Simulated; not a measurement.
Take CuI in the zinc blende structure (space group F-43m, No. 216; a = 5.9393 Å) as the base. Axes: x, y, z lie along the cube axes.

Structures relaxed with the program, PBEsol, PAW, cutoff 420 eV, scalar-relativistic without spin-orbit coupling.

Base:

Simulated powder pattern, Cu Kα, λ = 1.54184 Å (kinematic, ideal powder, no thermal factors, no anomalous dispersion; the 8 strongest lines at most, above 2 %, up to 2θ = 90°):

| 2θ (°) | I/Imax (%) | hkl |
|---|---|---|
| 25.98 | 100 | (111) |
| 30.09 | 7.7 | (200) |
| 43.08 | 70 | (220) |
| 51.00 | 46 | (311) |
| 62.56 | 11 | (400) |
| 68.91 | 18 | (331) |
| 78.97 | 22 | (422) |
| 84.82 | 14 | (511) |

After one change:

Simulated powder pattern, Cu Kα, λ = 1.54184 Å (kinematic, ideal powder, no thermal factors, no anomalous dispersion; the 12 strongest lines at most, above 2 %, up to 2θ = 90°):

| 2θ (°) | I/Imax (%) |
|---|---|
| 25.11 | 100 |
| 26.87 | 35 |
| 29.60 | 11 |
| 41.20 | 51 |
| 43.48 | 43 |
| 48.86 | 16 |
| 49.87 | 37 |
| 51.85 | 10 |
| 61.45 | 15 |
| 65.78 | 13 |
| 76.68 | 15 |
| 81.42 | 8.5 |

What was done to the base?
(A) tensor shear ε_xz = −1.42 %
(B) biaxial strain +4.34 %, plane normal [111]
(C) tensor shear ε_xy = +0.48 %
(D) uniaxial strain ε_zz = −0.96 %

B, biaxial strain +4.34 %, plane normal [111]. Its volume per atom is 27.59 Å³ against 26.19 Å³, and its space group is R3m (No. 160).

No symmetry-breaking start was tried, so stability is untested. The cell may lie outside the range where this phase exists. Run without spin polarisation: CuI.
